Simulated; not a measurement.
Subject: the energy of one form of Ir over another. The value is E(A) − E(B), in meV per atom.

A: Ir (diamond, Fd-3m), 2 atoms in the cell; this is a structure built by hand that this text hasn't matched to a measured one; spin state with PBE: run without spin, k-point mesh 18×18×18 on the run's own vectors.
```
CELL_PARAMETERS angstrom
      0.00000     2.78487     2.78487
      2.78487     0.00000     2.78487
      2.78487     2.78487     0.00000
ATOMIC_POSITIONS crystal
  Ir 0.50000 0.50000 0.50000
  Ir 0.75000 0.75000 0.75000
```

B: Ir (fcc, Fm-3m), 1 atom in the cell; spin state with PBE: run without spin, k-point mesh 26×26×26 on the run's own vectors.
```xyz
1
Lattice="0.0000 1.9357 1.9357 1.9357 0.0000 1.9357 1.9357 1.9357 0.0000" Properties=species:S:1:pos:R:3 pbc="T T T"
Ir     0.0000     0.0000     0.0000
```

Plane-wave PAW calculations with the program, its default PAW set, cutoff 420 eV, 500 eV for r2SCAN. The structures are at rest with PBE; other levels are single points on them. Neutral cells; Fermi-Dirac smearing of at most 0.10 eV in the solids, energies taken to zero width. The lattices are those relaxed with PBE, so at other levels the solids can be strained, which adds to the spread. A dispersion term (D3(BJ), or D4 for r2SCAN) was computed beside these levels and is taken off wherever the name lacks it. No zero-point or thermal terms. Spin-orbit coupling is left out. No phonons were computed, so the higher form may be unstable once its symmetry is let go.

Question: Give the value at the level PBE.

Answer: 1012 meV/atom for A less B, so Ir (fcc, Fm-3m) (B) lies lower.

Question: List the value at the remaining levels and say how far they part.

Answer: 
| Functional | value (meV/atom) | less PBE |
|---|---|---|
| r2SCAN | 1013 | 1 |

The levels shown span only 1 meV/atom, too little to tell them apart.
